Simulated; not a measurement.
MoS2, response to strain

The parent structure is MoS$_{2}$ in the 3R-MoS2 type structure (space group R3m, No. 160; layered, stacked along the Cartesian z axis).

```yaml
crystal:
  lattice:
    - [1.57661, 0.91026, 5.99789]
    - [-1.57661, 0.91026, 5.99789]
    - [0.00000, -1.82051, 5.99789]
  atoms:
    - { symbol: Mo, position: [0.00002, 0.00002, 0.00002] }
    - { symbol: S, position: [0.75353, 0.75353, 0.75353] }
    - { symbol: S, position: [0.57975, 0.57975, 0.57975] }
```

Cartesian axes are those of the cell as printed.

Strains are applied to the cell and any free atomic positions relax; under biaxial strain the out-of-plane vector relaxes too; under stress the whole cell relaxes.

Method: DFT with PBE-D3(BJ), PAW potentials and a 420 eV plane-wave cutoff, scalar-relativistic without spin-orbit coupling, earlier PAW set.

Notes on the quantities. energy relative to the base: free energy F; pressure: mean of the normal stresses, compression positive.

| variant | gap character | band gap | energy relative to the base | hole mass | pressure |
|---|---|---|---|---|---|
| base | indirect, T → Γ–S₀ (56 % along) | 0.77 eV | 0 meV/atom | 1.0 mₑ along k, 0.59 mₑ across (at T) | 0.0 kbar |
| biaxial strain −2.91 %, plane normal [001], relaxed out of plane | indirect, T → Γ–S₀ (56 % along) | 0.88 eV | +27 meV/atom | 0.79 mₑ along k, 0.90 mₑ across (at T) | (withheld) |
| biaxial strain −2.36 %, plane normal [001], relaxed out of plane | indirect, T → Γ–S₀ (56 % along) | 0.85 eV | +18 meV/atom | 0.86 mₑ (at T) | (withheld) |
| biaxial strain −0.99 %, plane normal [001], relaxed out of plane | indirect, T → Γ–S₀ (56 % along) | 0.80 eV | +3.0 meV/atom | 0.90 mₑ along k, 0.68 mₑ across (at T) | 19.2 kbar |
| biaxial strain −0.85 %, plane normal [001], relaxed out of plane | indirect, T → Γ–S₀ (56 % along) | 0.79 eV | +2.2 meV/atom | 0.94 mₑ along k, 0.66 mₑ across (at T) | 16.4 kbar |
| biaxial strain −0.54 %, plane normal [001], relaxed out of plane | indirect, T → Γ–S₀ (56 % along) | 0.78 eV | +0.9 meV/atom | 0.97 mₑ along k, 0.64 mₑ across (at T) | 10.3 kbar |
| biaxial strain +2.28 %, plane normal [001], relaxed out of plane | indirect, T → a point whose in-plane part is K, the corner of the layers' hexagonal zone | 0.52 eV | (withheld) | 1.3 mₑ along k, 0.46 mₑ across (at T) | -39.7 kbar |
| isotropic strain −0.45 % | indirect, T → Γ–S₀ (56 % along) | 0.74 eV | +0.8 meV/atom | 0.96 mₑ along k, 0.59 mₑ across (at T) | 10.7 kbar |
| uniaxial strain ε_yy = +2.02 % | indirect, A → Γ–C (56 % along) | 0.76 eV | (withheld) | 0.60 mₑ along x, 0.50 mₑ along y, 1.1 mₑ along z (at A) | -19.3 kbar |
| uniaxial stress, 3 GPa compression along x | indirect, A → Γ–C (56 % along) | 0.78 eV | +2.1 meV/atom | 0.69 mₑ along x, 0.58 mₑ along y, 0.98 mₑ along z (at A) | – |

**Question.** Complete the table.

**Answer.** 
- biaxial strain −2.91 %, plane normal [001], relaxed out of plane, pressure: 60.4 kbar
- biaxial strain −2.36 %, plane normal [001], relaxed out of plane, pressure: 48.1 kbar
- biaxial strain +2.28 %, plane normal [001], relaxed out of plane, energy relative to the base: +15 meV/atom
- uniaxial strain ε_yy = +2.02 %, energy relative to the base: +4.9 meV/atom

Masses are band curvatures over ±0.01 Å⁻¹ around the edge. Along k means along the line from Γ to the band edge. Beyond what the load breaks, stability against distortions was not tested. Labels are those of the standard path for the cell's own space group.
